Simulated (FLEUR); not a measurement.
The density cutoff Gmax converged in two ladders on WC (P3m1, 2 atoms in the cell)

```
WC
1.0
    1.46227    -2.53274     0.00000
    1.46227     2.53274     0.00000
    0.00000     0.00000     2.85420
W C
1 1
Cartesian
  0.00000   0.00000   0.05000
  1.46227   0.84425   1.42710
```

Base method: LDA (Vosko-Wilk-Nusair), all-electron FLAPW (FLEUR), scalar-relativistic valence run with FLEUR.

Base settings: Kmax = 4.3 1/bohr; GmaxXC = 15 1/bohr; xcFunctional = vwn; jspins = 1; l_soc = F; mode = hist; fermiSmearingEnergy = 0.00367493 Htr; mesh (inpgen div1-3) = 5 5 4; inpgen gamma flag = true; Gmax = 15 1/bohr.

**The density cutoff**

Moved along: GmaxXC.

The mesh stays at the base's, so the ladder's end is converged at best in this setting alone.

Only quantities that move along the ladder and can be compared are tabulated.

```tsv
Gmax	free energy less the last step's (meV/atom)
8.6 1/bohr	3.32
9.6 1/bohr	3.96
10.5 1/bohr	0.57
12.2 1/bohr	-0.64
13.6 1/bohr	0.26
14.9 1/bohr	0.00
15 1/bohr	-0.01
17.2 1/bohr	0.00
```

Coarsest Gmax that holds the free energy within 2 meV/atom of the last step, with all finer ones: 10.5 1/bohr; the step before is off by 4.0 meV/atom.

**The same density cutoff, at other steps**

Moved along: GmaxXC.

The mesh stays at the base's, so the ladder's end is converged at best in this setting alone.

Only quantities that move along the ladder and can be compared are tabulated.

```tsv
Gmax	free energy less the last step's (meV/atom)
9.5 1/bohr	4.04
10.8 1/bohr	-0.92
12.9 1/bohr	0.02
15 1/bohr	0.00
19.3 1/bohr	0.01
21.5 1/bohr	0.00
```

Coarsest Gmax that holds the free energy within 1 meV/atom of the last step, with all finer ones: 10.8 1/bohr; the step before is off by 4.0 meV/atom.

On the base run: the starting cell has typed, rounded lattice constants, without a prior relaxation at this level. Its lattice was rescaled by up to half a per cent. One atom was moved a little off its site on purpose. Spin polarisation is off. Values depend on the basis (sphere radii, cutoffs, local orbitals), which need not be converged.
